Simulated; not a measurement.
Output of an unnamed-code run (abridged):

```
WARN the atoms were moved onto the symmetric positions of the space group found under crystal.symmetry.tolerance 1.0e-5 (fractional …
WARN basis.ecutwfc = 420 eV, the default
WARN dft: RAYON_NUM_THREADS=1 ignored (pool sized by the plan → 1); use --threads N
Pseudopotentials: kind: paw
Pseudopotential: Y, paw, valence charge 11
Pseudopotential: Ge, paw, valence charge 14
Crystal: 5 atoms, lattice volume = 118.753 Å³
Basis set: ecut = 420 eV, 2321 PW (Γ), exchange–correlation on 60×60×96 points (8 copies of the dense FFT grid, shifted against one another)
Bands: 39, of which v1, the nominal top of the filled ones, is band 32 counted from 1 (31 counted from 0)
Symmetry: 12 space group operations
Space group: P-6m2 (ITA 187), of the structure as read, at distance tolerance 4.9e-5 Å
k-points: 24 of 196 (time reversal used)
PAW frozen core: Y, regenerated for the run's functional, and the local potential with it
PAW frozen core: Ge, regenerated for the run's functional, and the local potential with it
Initial density: superposition of atomic densities (chi_scale 0.1, normalization cell, long waves kept (reshape's long-wave potential 0.06 eV rms))
Initial wavefunctions: pseudopotential atomic-orbital guess
Eigensolver: davidson
Functional: x = pbesol(κ = 0.804, μ = 0.12345679012345678), c = pbesol(β = 0.046)
SCF iter   1: F=—  HF=-20354.927591 eV  |F-HF|=—  |Δ(HF+E_count)|=         —  Δρ=4.08e-2  dr2=7.09e0  ethr=3.10e-3  ⟨swp⟩=6.0  Hψ=3642  notcnv=0
all-band conjugate gradients solve this SCF's bands
preconditioner: auto → Kerker (q_TF=auto, 2.461 Å⁻¹)
SCF iter   2: F=—  HF=-20353.931286 eV  |F-HF|=—  |Δ(HF+E_count)|=   9.96e-1  Δρ=2.17e-2  dr2=2.23e0  ethr=3.10e-3  ⟨swp⟩=2.8  Hψ=2072  notcnv=0
SCF iter   3: F=—  HF=-20353.572519 eV  |F-HF|=—  |Δ(HF+E_count)|=   3.59e-1  Δρ=8.23e-3  dr2=2.64e-1  ethr=3.10e-3  ⟨swp⟩=3.5  Hψ=1845  notcnv=0
SCF iter   4: F=—  HF=-20353.503545 eV  |F-HF|=—  |Δ(HF+E_count)|=   6.90e-2  Δρ=2.78e-3  dr2=2.34e-2  ethr=4.13e-4  ⟨swp⟩=2.5  Hψ=2041  notcnv=0
SCF iter   5: F=—  HF=-20353.500338 eV  |F-HF|=—  |Δ(HF+E_count)|=   3.21e-3  Δρ=8.48e-4  dr2=1.93e-3  ethr=3.65e-5  ⟨swp⟩=2.0  Hψ=1154  notcnv=0
SCF iter   6: F=—  HF=-20353.499920 eV  |F-HF|=—  |Δ(HF+E_count)|=   4.18e-4  Δρ=2.37e-4  dr2=1.44e-4  ethr=3.02e-6  ⟨swp⟩=2.0  Hψ=1129  notcnv=0
SCF iter   7: F=—  HF=-20353.499918 eV  |F-HF|=—  |Δ(HF+E_count)|=   1.71e-6  Δρ=1.17e-4  dr2=3.02e-5  ethr=2.25e-7  ⟨swp⟩=2.0  Hψ=1632  notcnv=0
SCF iter   8: F=—  HF=-20353.499912 eV  |F-HF|=—  |Δ(HF+E_count)|=   5.58e-6  Δρ=5.78e-5  dr2=6.94e-6  ethr=4.72e-8  ⟨swp⟩=2.0  Hψ=1660  notcnv=0
SCF iter   9: F=—  HF=-20353.499909 eV  |F-HF|=—  |Δ(HF+E_count)|=   3.14e-6  Δρ=2.53e-5  dr2=1.87e-6  ethr=1.08e-8  ⟨swp⟩=2.0  Hψ=1612  notcnv=0
SCF iter  10: F=—  HF=-20353.499909 eV  |F-HF|=—  |Δ(HF+E_count)|=   2.82e-8  Δρ=6.76e-6  dr2=1.37e-7  ethr=2.92e-9  ⟨swp⟩=2.0  Hψ=1582  notcnv=0
SCF iter  11: F=-20353.499909 eV  HF=-20353.499909 eV  |F-HF|=1.97e-8  |Δ(HF+E_count)|=   2.09e-9  Δρ=2.22e-6  dr2=1.31e-8  ethr=1.56e-10  ⟨swp⟩=4.7  Hψ=3029  notcnv=0
the search or the solves at the SCF's close seem to have found levels that the self-consistency loop had missed (the run counts 1) …
SCF 1 converged in 11 iterations: F = -20353.499909 eV  dr2 = 1.31e-8
SCF converged after 11 iterations
Free energy (F): -20353.499909 eV
Harris-Foulkes:  -20353.499909 eV  (|F-HF|=1.97e-8)
Internal energy: -20353.431086 eV  (E = F + TS)
E sigma→0 (E₀):  -20353.465498 eV
Entropy (-TS):   -0.068823 eV (-13.765 meV/atom)
Fermi energy:    9.989086 eV
--- Per-component energies (eV) ---
  E_band       = -595.740530
  E_kinetic    = 910.350872
  E_local      = -7924.959785  (includes V_loc(G=0)·N_el)
  E_nonlocal   = 709.675474
  E_hartree    = 3630.868445
  E_xc         = -569.807226
  E_vxc        = -607.819976  (∫ρ·V_xc dr)
  E_paw        = -11439.488118  (= ΣΔE_a)
  E_vpaw       = -944.727254  (= ΣTr[D̂ρ^β])
  E_aug_tail   = 0.000088  (compensation charges beyond the density's cutoff)
  E_ewald      = -5673.122195
  E_core_change = 3.051360  (= ΣΔE_core)
  E_smearing   = -0.068823  (= −TS)
  E_closure    = 0.000000  (closes the sum)
  Σ components = -20353.499909   (vs F -20353.499909, Δ=0.00e0)
--- Forces (eV/Å), atoms counted from 1 ---
  atom   1  Y      0.00000000     0.00000000     0.20121560
  atom   2  Y      0.00000000     0.00000000    -0.20121560
  atom   3  Ge    -0.00000000     0.00000000     0.00000000
  atom   4  Ge    -0.00000000     0.00000000     0.00000000
  atom   5  Ge     0.00000000    -0.00000000     0.00000000
  max |Σ_I F_I| component: 5.32e-17 eV/Å
--- Stress (GPa, compression-positive) ---
       -2.635379       0.000000       0.000000
        0.000000      -2.635379       0.000000
        0.000000       0.000000      -2.381149
  P = ⅓ Tr σ = -2.5506 GPa (-25.506 kbar)
  The stress holds the Pulay correction. Without it, at fixed plane waves, as pw.x and ABINIT print it: P = -2.5674 GPa
--- Band table (eV; the first three rows and the last of 24) ---
  k-point 0: bands = ["-32.4759", "-32.4381", "-14.6214", "-14.6214", "-14.5944", "-14.5856", "-14.5856", "-14.4106", "-14.4106", "-14.3192", "-14.3192", "-14.2797", "-13.4511", "-13.4428", "-13.4428", "-13.3569", "-13.3569", "-12.7268", "-12.4808", [...]
  k-point 1: bands = ["-32.4735", "-32.4405", "-14.6214", "-14.6214", "-14.5943", "-14.5856", "-14.5856", "-14.4106", "-14.4106", "-14.3192", "-14.3192", "-14.2797", "-13.4508", "-13.4429", "-13.4429", "-13.3568", "-13.3568", "-12.6852", "-12.4762", [...]
  k-point 2: bands = ["-32.4707", "-32.4433", "-14.6214", "-14.6214", "-14.5942", "-14.5856", "-14.5856", "-14.4105", "-14.4105", "-14.3193", "-14.3193", "-14.2797", "-13.4506", "-13.4429", "-13.4429", "-13.3567", "-13.3567", "-12.6285", "-12.4701", [...]
  k-point 23: bands = ["-32.4673", "-32.4400", "-14.6911", "-14.6303", "-14.6014", "-14.5926", "-14.5812", "-14.3844", "-14.3321", "-14.3293", "-14.3135", "-14.2782", "-13.4520", "-13.4456", "-13.4395", "-13.3553", "-13.3460", "-12.5961", [...]
```

The structure:

```xyz
5
Lattice="4.3924 0.0000 0.0000 -2.1962 3.8040 0.0000 0.0000 0.0000 7.1073" Properties=species:S:1:pos:R:3 pbc="T T T"
Y      0.0000     0.0000     5.1878
Y      0.0000     0.0000     1.9195
Ge     0.0000     2.5360     0.0000
Ge     2.1962     1.2680     3.5536
Ge     2.1962     1.2680     0.0000
```

Write an input that gives this output.

Other spellings and defaults could give the same log, and not every line can be read from it. The input that was run (DFT, PBEsol, plane waves, PAW files made with PBE):

Unnamed-code input:
```yaml
# Y2Ge3
crystal:
  lattice:
    - [4.392430, 0.000000, 0.000000]
    - [-2.196215, 3.803956, 0.000000]
    - [0.000000, 0.000000, 7.107290]
  atoms:
    - { symbol: Y, position: [0.000000, 0.000000, 0.729930] }
    - { symbol: Y, position: [0.000000, 0.000000, 0.270070] }
    - { symbol: Ge, position: [0.333333, 0.666667, 0.000000] }
    - { symbol: Ge, position: [0.666667, 0.333333, 0.500000] }
    - { symbol: Ge, position: [0.666667, 0.333333, 0.000000] }
kpoints:
  mp_grid:
    grid: [7, 7, 4]
hamiltonian:
  xc: pbesol
  pseudopotentials:
    paw: { folder: ./paw }
    kind: paw
scf:
  occupations:
    method: fermi_dirac
    width: 0.0073 Ry
output:
  forces: true
  eigenvalues: true
  stress: true
```

The starting cell comes from a database of computed structures (which also holds hypothetical and non-ambient phases and stackings), without a prior relaxation at this level. The unnamed code's pressure includes its estimate of the finite-basis (Pulay) stress.

The unnamed code is a quantum-chemistry and plane-wave program.
